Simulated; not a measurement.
# KTaO3 under a change: strain tensor (xx, yy, zz, yz, xz, xy) = (+0.81, −1.21, −0.21, −1.24, +0.22, +0.16) %

Consider KTaO3 in the cubic perovskite structure (space group Pm-3m, No. 221; a = 4.023 Å). Axes: x, y, z lie along the cube axes.

Now apply this change: the symmetric strain tensor [0.0081 0.0016 0.0022; 0.0016 -0.0121 -0.0123; 0.0022 -0.0123 -0.0021], atoms relaxed at fixed cell.

Level of theory: PBE (PAW, no spin-orbit coupling), earlier PAW set. Settings: 8×8×8 k-points, 0.05 eV Fermi–Dirac smearing.

- Volume per atom: 12.94 Å³ (base 13.02 Å³)
- Space group: P-1 (No. 2) (base Pm-3m (No. 221))
- Shortest interatomic distance: 1.987 Å (base 2.012 Å)
- Energy relative to the base (free energy F): +5.8 meV/atom
- Band gap: 2.12 eV (base 2.17 eV)
- Gap character: indirect, R₂ → Γ
- Smallest direct gap: 2.71 eV (base 2.81 eV)
- Stress (xx, yy, zz, yz, xz, xy; compression positive): (-2.16, 4.91, 1.25, 2.45, -0.44, -0.32) GPa

With Ta present, leaving out spin-orbit coupling can change the band edges. Stability against distortions was not tested. Labels are those of the standard path for the cell's own space group.
